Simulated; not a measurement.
K2SnCl6: response to strain

Take K2SnCl6 (space group Fm-3m, No. 225; a = 9.961 Å) as the base. Axes: x, y, z lie along the cube axes.

Strains are applied to the cell and any free atomic positions relax; under biaxial strain the out-of-plane vector relaxes too.

Calculations: PBEsol (plane waves to 420 eV, PAW, without spin-orbit coupling), earlier PAW set.

Notes on the quantities. pressure: mean of the normal stresses, compression positive; energy relative to the base: free energy F.

| change | electron mass | pressure | space group | energy relative to the base |
|---|---|---|---|---|
| base | 0.44 mₑ (at Γ) | 0.00 GPa | Fm-3m (No. 225) | 0 meV/atom |
| biaxial strain +0.71 %, plane normal [001], relaxed out of plane | 0.45 mₑ (at Γ) | -0.09 GPa | I4/mmm (No. 139) | +0.2 meV/atom |
| biaxial strain −1.12 %, plane normal [111], relaxed out of plane | 0.43 mₑ (at Γ) | 0.25 GPa | R-3m (No. 166) | +0.7 meV/atom |
| uniaxial strain ε_xx = +2.62 % | 0.46 mₑ (at Γ) | -0.33 GPa | I4/mmm (No. 139) | +1.2 meV/atom |
| uniaxial strain ε_zz = −5.26 % | 0.39 mₑ along z, 0.41 mₑ across (at Γ) | 0.97 GPa | I4/mmm (No. 139) | +5.7 meV/atom |
| tensor shear ε_xz = +3.11 % | – | 0.11 GPa | Immm (No. 71) | +3.1 meV/atom |

The levels and masses belong to the bands next to the band gap. Effective masses come from finite differences of ±0.01 Å⁻¹. Stability against distortions was not tested.

The program is an electronic-structure code.
